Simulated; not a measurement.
The parent structure is BP in the zinc blende structure (space group F-43m, No. 216; a = 4.5366 Å). Axes: x, y, z lie along the cube axes.

Method: Kohn–Sham DFT with the r2SCAN functional, run with PAW and 500 eV plane waves, without spin-orbit coupling.

Before the change:

| Item | Result |
|---|---|
| Valley order | a point along ⟨100⟩, about 1.2 Å⁻¹ from Γ 1.41 eV |
| Smallest direct gap | 3.60 eV |

Now apply this change: the cell is stretched by 1.50 % along z with no lateral relaxation; the atoms relax in the strained cell.

**Question.** Predict the new valley order, smallest direct gap and energy relative to the base.

**Answer.** The valley order (the lowest conduction-band minima on the path, energy above the VBM, named in the base's zone) goes from a point along ⟨100⟩, about 1.2 Å⁻¹ from Γ 1.41 eV to a point along [010] (and its equivalent along [100]), about 1.1 Å⁻¹ from Γ 1.33 eV; a point along [001], about 1.1 Å⁻¹ from Γ 1.52 eV; the smallest direct gap drops by 0.10 eV (3.60 eV → 3.50 eV); the energy rises by 2.9 meV/atom. The path is sampled more coarsely in the strained cell, so its valley energies are slightly high and the step from 1.2 to 1.1 Å⁻¹ does not show that the valleys move: on the 12×12×12 k-mesh the lowest valley lies at the same distance from Γ in both cells and drops from 1.41 eV to 1.31 eV.

Whether these cells are dynamically stable was not tested.
